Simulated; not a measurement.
Response to strain in TiC

Take TiC in the rock salt structure (space group Fm-3m, No. 225; relaxed with 0.1 eV smearing) as the base.

```
TiC
1.0
    0.00000     2.14668     2.14668
    2.14668     0.00000     2.14668
    2.14668     2.14668     0.00000
Ti C
1 1
Direct
  0.00000   0.00000   0.00000
  0.50000   0.50000   0.50000
```

Cartesian axes are those of the cell as printed.

Strains are applied to the cell and any free atomic positions relax.

Calculations: PBEsol, scalar-relativistic without spin-orbit coupling.

Candidates:
(a) uniaxial strain ε_zz = −2.00 %
(b) uniaxial strain ε_zz = −1.00 %
(c) uniaxial strain ε_zz = +2.50 %
(d) uniaxial strain ε_zz = +1.50 %
(e) uniaxial strain ε_zz = +0.50 %

Notes on the quantities. energy relative to the base: free energy F.

Problem. Order them by energy relative to the base, highest first.

Solution. (c) uniaxial strain ε_zz = +2.50 % (+9.8 meV/atom), (a) uniaxial strain ε_zz = −2.00 % (+7.4 meV/atom), (d) uniaxial strain ε_zz = +1.50 % (+3.6 meV/atom), (b) uniaxial strain ε_zz = −1.00 % (+1.8 meV/atom), (e) uniaxial strain ε_zz = +0.50 % (+0.4 meV/atom)

Whether these cells are dynamically stable was not tested. All final runs are without spin polarisation.
